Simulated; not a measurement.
A computed series for Mn3SnC: pressure series

Base system: Mn3SnC in the anti-perovskite structure (space group Pm-3m, No. 221; ferromagnetic; a cell from a computed database, its experimental status unchecked).

```yaml
crystal:
  lattice:
    - [3.84036, 0.00000, 0.00000]
    - [0.00000, 3.84036, 0.00000]
    - [0.00000, 0.00000, 3.84036]
  atoms:
    - { symbol: Mn, position: [0.00000, 0.50000, 0.50000] }
    - { symbol: Mn, position: [0.50000, 0.00000, 0.50000] }
    - { symbol: Mn, position: [0.50000, 0.50000, 0.00000] }
    - { symbol: Sn, position: [0.00000, 0.00000, 0.00000] }
    - { symbol: C, position: [0.50000, 0.50000, 0.50000] }
```

Cell and atoms are relaxed at each pressure.

All numbers come from PBEsol (PAW, without spin-orbit coupling).

Notes on the quantities. enthalpy: H = E + PV relative to the base's energy.

| variant | lattice parameter a | enthalpy |
|---|---|---|
| base | 384.0 pm | – |
| pressure −2 GPa | 385.1 pm | -0.14 eV/atom |
| pressure −1 GPa | 384.6 pm | -0.07 eV/atom |
| pressure 0.3 GPa | 383.9 pm | +0.02 eV/atom |
| pressure 0.7 GPa | ___ | +0.05 eV/atom |
| pressure 1.5 GPa | ___ | +0.11 eV/atom |
| pressure 3 GPa | 382.5 pm | +0.21 eV/atom |
| pressure 5 GPa | ___ | +0.35 eV/atom |
| pressure 7.5 GPa | ___ | +0.52 eV/atom |
| pressure 10 GPa | 379.2 pm | +0.69 eV/atom |

**Question.** Complete the table.

**Answer.** 
- pressure 0.7 GPa, lattice parameter a: 383.7 pm
- pressure 1.5 GPa, lattice parameter a: 383.2 pm
- pressure 5 GPa, lattice parameter a: 381.5 pm
- pressure 7.5 GPa, lattice parameter a: 380.3 pm

The magnetic state is the one reached from the starting moments; the real material's order can differ, and small cells can't hold many antiferromagnetic ones. Load acts through the strain it causes; cell and atoms are relaxed under it. No phonon test of stability was made. No other phases were tried under pressure.
